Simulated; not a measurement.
**MoTe2, alloy series**

Start from MoTe2 in the 2H-MoS2 type structure (space group P6_3/mmc, No. 194; a = 3.542 Å, c = 14.182 Å; layered, stacked along the Cartesian z axis).

The other end (x = 1) is MoS$_{2}$ (space group P6_3/mmc, No. 194; layered, stacked along the Cartesian z axis): 18.08 Å³/atom, gap 1.01 eV.

S replaces a fraction x of Te; each row is one arrangement (x, atoms in the cell, starting space group or random), fully relaxed.

Level of theory: DFT with r2SCAN+rVV10, PAW potentials and a 500 eV plane-wave cutoff, no spin-orbit coupling, earlier PAW set.

Notes on the quantities. deviation of the volume from the linear: Vegard-type) interpolation.

| change | band gap | density | deviation of the volume from the linear |
|---|---|---|---|
| base | 0.87 eV | 7.57 g/cm³ | – |
| x(S) = 0.125, 12 atoms, P3m1 | zero | 7.37 g/cm³ | -0.6 % |
| x(S) = 0.75, 12 atoms, P-3m1 | 0.34 eV | 5.81 g/cm³ | -0.8 % |
| x(S) = 0.875, 12 atoms, P3m1 | 0.13 eV | 5.39 g/cm³ | -0.7 % |

Each cell is one ordered arrangement of few atoms, which overstates ordering effects compared with a random alloy. With Te present, leaving out spin-orbit coupling can change the band edges. Whether these cells are dynamically stable was not tested. All final runs are without spin polarisation. The zero or small gap of Mo4Te7S and Mo4TeS7 can change with the level of theory.
